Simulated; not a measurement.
zinc blende AlAs, (001) cell, on its own PBE lattice.

```
CELL_PARAMETERS angstrom
      4.05122     0.00000     0.00000
      0.00000     4.05122     0.00000
      0.00000     0.00000     5.72716
ATOMIC_POSITIONS crystal
  Al 0.00000 0.00000 0.00000
  As 0.50000 0.00000 0.25000
  Al 0.50000 0.50000 0.50000
  As 0.00000 0.50000 0.75000
```

Values marked by level come from PBE (plane waves to 420 eV, PAW); PBE with spin-orbit coupling (plane waves to 420 eV, PAW); HSE06 (plane waves to 420 eV, PAW); HSE06 with spin-orbit coupling (plane waves to 420 eV, PAW). Geometries and values that name no level are of the first. Values not marked SOC have no spin–orbit coupling; PBE gaps are too small against experiment. Its k-point mesh 8×8×6, Fermi–Dirac width 0.01 eV. HSE06 ran on meshes of its own (5×5×4, 4×4×3); its edges and gaps are taken over the mesh and over extra points off it, mostly where PBE has its edges.

All levels ran on one geometry.

```
level       mesh  gap (eV)  valence edge over the mean potential (eV)  conduction edge (eV)
---------  -----  --------  -----------------------------------------  --------------------
PBE        8×8×6      1.50                                       1.05                  2.55
HSE06      5×5×4      2.13                                       0.61                  2.74
PBE+SOC    8×8×6      1.41                                       1.15                  2.55
HSE06+SOC  4×4×3      2.03                                       0.72                  2.75
```

**Question.** How far does the split-off band lie under the valence top at Γ?

**Answer.** 0.30 eV (PBE+SOC), 0.32 eV (HSE06+SOC).
